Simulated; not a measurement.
Take ZnSiP2 in the chalcopyrite structure (space group I-42d, No. 122) as the base.

```
CELL_PARAMETERS angstrom
     -2.70935     2.70935     5.26972
      2.70935    -2.70935     5.26972
      2.70935     2.70935    -5.26972
ATOMIC_POSITIONS crystal
  Zn 0.75000 0.25000 0.50000
  Zn 0.00000 0.00000 0.00000
  Si 0.25000 0.75000 0.50000
  Si 0.50000 0.50000 0.00000
  P  0.14230 0.12500 0.51730
  P  0.60770 0.62500 0.48270
  P  0.37500 0.85770 0.98270
  P  0.87500 0.39230 0.01730
```

Cartesian axes are those of the cell as printed.

Method: DFT with PBE, PAW potentials and a 420 eV plane-wave cutoff, spin-orbit coupling left out.

Strains are applied to the cell and any free atomic positions relax; under biaxial strain the out-of-plane vector relaxes too.

One change was made to it. Results:

The valence-band top at Γ (three highest levels, from the VBM) changes from 0.00, -0.13, -0.13 eV to 0.00, 0.00, -0.10 eV; the band gap decreases by 0.023 eV (1.36 eV → 1.33 eV); the volume per atom falls by 0.52 Å³, from 19.34 Å³ to 18.82 Å³.

Task: Name the change that was made.
A. biaxial strain −2.41 %, plane normal [001], relaxed out of plane
B. tensor shear ε_xz = +0.98 %
C. isotropic strain +1.71 %
D. isotropic strain −5.30 %
E. biaxial strain −3.69 %, plane normal [001], relaxed out of plane

Result: A, biaxial strain −2.41 %, plane normal [001], relaxed out of plane. For comparison, the valence-band top at Γ in the other runs: isotropic strain −5.30 % gives 0.00, -0.15, -0.15 eV; biaxial strain −3.69 %, plane normal [001], relaxed out of plane gives 0.00, 0.00, -0.23 eV; isotropic strain +1.71 % gives 0.00, -0.12, -0.12 eV; tensor shear ε_xz = +0.98 % gives 0.00, -0.17, -0.20 eV.

Stability against distortions was not tested.
